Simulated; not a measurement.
Consider interstitial Li in zinc-blende ZnTe, charge state +1. All values below come from PBE, PAW (plane waves to 420 eV).

Settings: 64 host sites, the relaxed PBE lattice, one k-point at (0.250, 0.250, 0.250), smearing 0.01 eV, spin-restricted, no image-charge correction. Static, classical nuclei. Spin-orbit coupling is left out. The charge state is imposed; whether it is stable for some Fermi level was not computed. Sites that were not tried may lie lower.

Barriers: single points on a 2×2×2 k-point mesh shifted by half a step at the bands' geometries.

Relaxed starting cell (atoms counted from 1):

```yaml
crystal:
  lattice:
    - [12.36000, 0.00000, 0.00000]
    - [0.00000, 12.36000, 0.00000]
    - [0.00000, 0.00000, 12.36000]
  atoms:
    - { symbol: Zn, position: [0.99393, 0.99414, 0.99435] }
    - { symbol: Zn, position: [0.99912, 0.99871, 0.49927] }
    - { symbol: Zn, position: [0.99908, 0.49955, 0.99848] }
    - { symbol: Zn, position: [0.00126, 0.50108, 0.50074] }
    - { symbol: Zn, position: [0.50035, 0.99825, 0.99824] }
    - { symbol: Zn, position: [0.50137, 0.00083, 0.50072] }
    - { symbol: Zn, position: [0.50147, 0.50108, 0.00077] }
    - { symbol: Zn, position: [0.50045, 0.50000, 0.49981] }
    - { symbol: Te, position: [0.12554, 0.12516, 0.37367] }
    - { symbol: Te, position: [0.12547, 0.12518, 0.87605] }
    - { symbol: Te, position: [0.12557, 0.62518, 0.37439] }
    - { symbol: Te, position: [0.12534, 0.62509, 0.87526] }
    - { symbol: Te, position: [0.62561, 0.12516, 0.37464] }
    - { symbol: Te, position: [0.62543, 0.12505, 0.87532] }
    - { symbol: Te, position: [0.62544, 0.62510, 0.37505] }
    - { symbol: Te, position: [0.62538, 0.62508, 0.87473] }
    - { symbol: Zn, position: [0.99362, 0.25545, 0.25527] }
    - { symbol: Zn, position: [0.99904, 0.25079, 0.74963] }
    - { symbol: Zn, position: [0.99900, 0.74967, 0.25065] }
    - { symbol: Zn, position: [0.00070, 0.74875, 0.74829] }
    - { symbol: Zn, position: [0.50032, 0.25077, 0.25081] }
    - { symbol: Zn, position: [0.50132, 0.24867, 0.74819] }
    - { symbol: Zn, position: [0.50131, 0.74854, 0.24876] }
    - { symbol: Zn, position: [0.50026, 0.74928, 0.74900] }
    - { symbol: Te, position: [0.12554, 0.37405, 0.12481] }
    - { symbol: Te, position: [0.12551, 0.37453, 0.62498] }
    - { symbol: Te, position: [0.12549, 0.87608, 0.12484] }
    - { symbol: Te, position: [0.12540, 0.87557, 0.62495] }
    - { symbol: Te, position: [0.62555, 0.37473, 0.12499] }
    - { symbol: Te, position: [0.62543, 0.37520, 0.62504] }
    - { symbol: Te, position: [0.62550, 0.87548, 0.12488] }
    - { symbol: Te, position: [0.62536, 0.87491, 0.62496] }
    - { symbol: Zn, position: [0.25627, 0.99358, 0.25515] }
    - { symbol: Zn, position: [0.25103, 0.99858, 0.74963] }
    - { symbol: Zn, position: [0.25124, 0.49949, 0.25073] }
    - { symbol: Zn, position: [0.24919, 0.50083, 0.74837] }
    - { symbol: Zn, position: [0.74991, 0.99852, 0.25068] }
    - { symbol: Zn, position: [0.74900, 0.00053, 0.74811] }
    - { symbol: Zn, position: [0.74914, 0.50099, 0.24886] }
    - { symbol: Zn, position: [0.74969, 0.50007, 0.74903] }
    - { symbol: Te, position: [0.37482, 0.12509, 0.12485] }
    - { symbol: Te, position: [0.37481, 0.12512, 0.62507] }
    - { symbol: Te, position: [0.37485, 0.62520, 0.12494] }
    - { symbol: Te, position: [0.37548, 0.62503, 0.62494] }
    - { symbol: Te, position: [0.87615, 0.12528, 0.12492] }
    - { symbol: Te, position: [0.87605, 0.12504, 0.62501] }
    - { symbol: Te, position: [0.87602, 0.62513, 0.12478] }
    - { symbol: Te, position: [0.87533, 0.62505, 0.62490] }
    - { symbol: Zn, position: [0.25666, 0.25549, 0.99370] }
    - { symbol: Zn, position: [0.25117, 0.25073, 0.49932] }
    - { symbol: Zn, position: [0.25106, 0.74960, 0.99836] }
    - { symbol: Zn, position: [0.24935, 0.74867, 0.50066] }
    - { symbol: Zn, position: [0.74984, 0.25089, 0.99823] }
    - { symbol: Zn, position: [0.74918, 0.24908, 0.50071] }
    - { symbol: Zn, position: [0.74892, 0.74841, 0.00038] }
    - { symbol: Zn, position: [0.74971, 0.74940, 0.49969] }
    - { symbol: Te, position: [0.37596, 0.37554, 0.37538] }
    - { symbol: Te, position: [0.37844, 0.37813, 0.87226] }
    - { symbol: Te, position: [0.37839, 0.87255, 0.37787] }
    - { symbol: Te, position: [0.37579, 0.87461, 0.87444] }
    - { symbol: Te, position: [0.87297, 0.37809, 0.37789] }
    - { symbol: Te, position: [0.87498, 0.37555, 0.87443] }
    - { symbol: Te, position: [0.87503, 0.87465, 0.37532] }
    - { symbol: Te, position: [0.87262, 0.87227, 0.87207] }
    - { symbol: Li, position: [0.12615, 0.12596, 0.12531] }
```
Cell charge +1.

End state 1 differs by these moves (Å; atoms that move under 0.08 Å are left out):

| atom | element | Δx | Δy | Δz |
|---|---|---|---|---|
| 1 | Zn | 0.07 | 0.06 | 0.06 |
| 2 | Zn | -0.06 | -0.06 | 0.07 |
| 3 | Zn | -0.06 | 0.07 | -0.06 |
| 5 | Zn | 0.06 | -0.06 | -0.06 |
| 8 | Zn | 0.06 | 0.06 | 0.06 |
| 17 | Zn | 0.03 | -0.07 | -0.07 |
| 33 | Zn | -0.07 | 0.03 | -0.07 |
| 49 | Zn | -0.08 | -0.07 | 0.02 |
| 65 | Li | 1.52 | 1.52 | 1.53 |

### Question
What forward and backward barriers to end state 1 does PBE, PAW give?

### Answer
forward 0.30 eV, backward 0.28 eV; at the saddle point atom 65 has neighbours 3 Te at 2.62; 3 Zn at 2.72 Å. The saddle point's order was not checked, and it lies on a symmetry element of the cell, where a band can be held.
